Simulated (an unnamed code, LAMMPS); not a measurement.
**Ge well of 13 atomic layers along [001] in random Si0.3Ge0.7, interfaces graded over 4 layers**

Cell 17.02 × 17.02 × 57.14 Å, Si159Ge561, 720 atoms. Prepared with LAMMPS with Tersoff's 1989 multicomponent potential (SiCGe.tersoff): minimisation. 

That structure was relaxed on with the unnamed code with PBE, support functions at accuracy medium on the grid of 370 eV. Basis: localised support functions (accuracy medium) on a full density matrix. k-points: zone centre alone; occupations: Fermi-Dirac, 0.010 eV; spin polarisation not allowed. Spin-orbit coupling is left out.

What does DFT change in the classical structure?

The cell is held fixed, at a size where the classical potential is under 3.2 GPa of tension and PBE is close to zero pressure, so only the atoms' places are compared. The energy falls by 0.5 meV an atom over 3 steps; atoms move by 0.030 Å root mean square, 0.06 Å at most.
```csv
quantity,classical minimum,after DFT steps
4-fold atoms (%),100.0,100.0
spread of bond angles (°),0.9,1.1
```
